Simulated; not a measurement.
## Al2O3, response to strain

The parent structure is Al₂O₃ in the corundum structure (space group R-3c, No. 167; a = 4.729 Å, c = 12.892 Å (hexagonal axes)). Axes: x lies along a and z along c of the hexagonal cell.

Strains are applied to the cell and any free atomic positions relax; under biaxial strain the out-of-plane vector relaxes too.

Calculations: DFT with LDA, PAW potentials and a 420 eV plane-wave cutoff, scalar-relativistic without spin-orbit coupling.

Candidates:
(a) biaxial strain −2.25 %, plane normal [001], relaxed out of plane
(b) biaxial strain −1.50 %, plane normal [001], relaxed out of plane
(c) biaxial strain −3.00 %, plane normal [001], relaxed out of plane

Problem. Order them by out-of-plane strain, lowest first.

Solution. (b) biaxial strain −1.50 %, plane normal [001], relaxed out of plane (+0.78 %), (a) biaxial strain −2.25 %, plane normal [001], relaxed out of plane (+1.18 %), (c) biaxial strain −3.00 %, plane normal [001], relaxed out of plane (+1.59 %)

Stability against distortions was not tested.
